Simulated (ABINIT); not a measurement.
Equation of state of MoSi2-type WSi2 (space group 139): energy against volume (ABINIT, LDA)

```
WSi2
1.0
   -1.54258     1.54258     3.76273
    1.54258    -1.54258     3.76273
    1.54258     1.54258    -3.76273
Si W
2 1
Cartesian
  0.00000   0.00000   5.00444
  0.00000   0.00000   2.52103
  0.00000   0.00000   0.00000
```

Computed with LDA (PW92), norm-conserving pseudopotentials (PseudoDojo nc-sr-04 LDA standard) (plane waves; ABINIT). Settings: pseudos = [Si.upf, W.upf]; ecut = 46 Ha; occopt = 3; tsmear = 0.05 eV; ngkpt = 14 14 14; nshiftk = 1; shiftk = 0 0 0; potentials = PseudoDojo nc-sr-04 LDA standard; nband = 16; kptopt = 1; nstep = 60; toldfe = 1e-09 Ha. The cell above is the first row's. The rows scale it uniformly. In all rows fractional positions and the k mesh are held. E is the free energy at the stated smearing, counted from the lowest row.

```csv
V (Å^3/atom),E (meV/atom)
11.9381,?
12.1976,54.18
12.4572,26.43
12.7167,8.81
12.9762,0.30
13.2357,0.00
13.4952,7.08
13.7548,20.79
14.0143,40.46
```

Problem. Using the third-order Birch-Murnaghan form, a cubic in V^(-2/3), estimate the missing E at V = 11.9381 from the other rows, showing the fit.

Solution. With u = V^(-2/3) - 0.180, the rows have u = 0.008720, 0.006089, 0.003548, 0.001093, -0.001282, -0.003580, -0.005807, -0.007964. Least squares gives E = -0.794 + 256.98·u + 687921·u² + 646875·u³. Residuals (row less fit): -0.004, 0.008, 0.004, -0.010, -0.006, 0.007, 0.005, -0.004; standard error 0.009 (degrees of freedom: 4). Its minimum lies at u = -0.000187, so V0 = (0.179813)^(-3/2) = 13.11. There d²E/du² = 1375000 and d³E/du³ = 3881000, so B0 = (4/9) × 13.11^(-7/3) × 1375000 × 0.160218 = 241 GPa (the last factor turns the table's units into GPa), and B0' = 4 + (2/3) × 0.179813 × (3881000)/1375000 = 4.3. The program's pressures in the fitted runs (not shown) pass through zero at V = 13.11, 0.00 % from this V0. At the withheld row, u = 0.011445, so E = -0.794 + 256.98 × 0.011445 + 687921 × 0.011445² + 646875 × 0.011445³ = 93.226 meV/atom. The calculation gives 93.18 meV/atom, 0.046 meV/atom below the prediction (under 0.05 % of the range of E in the table). The row lies outside the fitted rows, so this is an extrapolation. From the scatter of the fitted rows alone, a prediction at this place has a standard error of 0.026 meV/atom, so the miss is 1.8 times that.

Carrying the step between the two nearest rows on in a straight line would have given 81.92, off by 11.26; series whose last step already gives the withheld value aren't shown. The scan was laid around a cell of about the measured size, scaled by a guess for this functional; axis ratios and inner coordinates come from that cell. The runs keep the symmetry of the cell, so they don't test it for distortions. Spin polarisation is off. Spin-orbit coupling is off. The shape of the cell and the inner coordinates aren't relaxed, so V0 and B0 belong to this uniform scaling; a relaxed crystal lies no higher in energy and is usually softer (forces reach 0.35 eV/Å in these rows). Cutoffs and mesh are single choices, not tested for convergence of this quantity. Series with a scatter that would blur these digits, or in which a gap closes, are not shown. Nor are scans whose minimum lies at an end fitted in this form.
